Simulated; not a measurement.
BN: Ga on a B site, symmetric start

The parent structure is a 16-atom supercell of BN in the wurtzite structure (space group P6_3mc, No. 186; a = 2.555 Å, c = 4.225 Å) at its relaxed geometry.

Now apply this change: one B atom is replaced by Ga, atoms relaxed at fixed cell.

Level of theory: PBE (PAW, without spin-orbit coupling). k-mesh 8×8×8 (Γ-centred); smearing 0.01 eV (Fermi–Dirac).

| quantity | base | changed | shift |
|---|---|---|---|
| pressure | 0.0 GPa | 41.6 GPa | +41.6 GPa |
| energy gained by relaxation | – | 5.12 eV | – |
| largest displacement of a host atom from its site in the perfect cell | – | 0.28 Å | – |
| mean distance from the defect site to its nearest host atoms | 1.57 Å | 1.76 Å | +0.19 Å |

Final structure:

```
GaB7N8
1.0
    5.10906     0.00000     0.00000
   -2.55453     4.42457     0.00000
    2.55453     4.42457     4.22457
Ga B N
1 7 8
Direct
  0.34857   0.18190   0.98477
  0.32189   0.65798   0.00593
  0.83017   0.16626   0.00593
  0.83017   0.65798   0.00593
  0.66798   0.84367   0.49417
  0.66798   0.33014   0.49417
  0.18152   0.84367   0.49417
  0.16038   0.32704   0.50629
  0.76874   0.60208   0.56459
  0.70119   0.03423   0.63273
  0.20031   0.53334   0.63273
  0.20031   0.03423   0.63273
  0.01028   0.21343   0.13815
  0.01028   0.65870   0.13815
  0.56500   0.21343   0.13815
  0.53365   0.70031   0.13302
```

Other magnetic orders, which the real material may have, were not ruled out. In so small a cell the defect repeats every few ångströms: this is an ordered compound, not a dilute defect. The defect started on the symmetric site and kept its symmetry, so it may sit on a saddle. Starting moments died away, wholly or in part, for Ga on a B site; another magnetic solution may exist. The defect cell is spin-polarised and ends with 0.0 μB.
